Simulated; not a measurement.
**TiB2: B interstitial (started 1.54 Å from the nearest host atom), symmetric start**

The parent structure is a 12-atom supercell of TiB$_{2}$ (space group P6/mmm, No. 191; a = 3.032 Å, c = 3.224 Å) at its relaxed geometry.

Perturbation: a neutral B interstitial (started 1.54 Å from the nearest host atom), symmetric start, atoms relaxed at fixed cell.

Level of theory: PBE (PAW; 420 eV plane waves; scalar-relativistic without spin-orbit coupling), earlier PAW set. Settings: 12×12×12 k-points, 0.05 eV Fermi–Dirac smearing.

```yaml
largest_displacement_of_a_host_atom_from_its_site_in_the_perfect_cell: 0.33 Å
final_site_of_the_added_atom: 4 B at 1.83 Å and 4 Ti at 1.84–2.56 Å
```

Cost of the whole job for the changed cell (relaxation, final SCF and bands): about 10 core-minutes (a rough figure).

The cell is small, so the values are those of an ordered compound at a high defect concentration; dilute-limit values will differ. The defect started on the symmetric site and kept its symmetry, so it may sit on a saddle. All final runs are without spin polarisation. The defect cell is not spin-polarised.
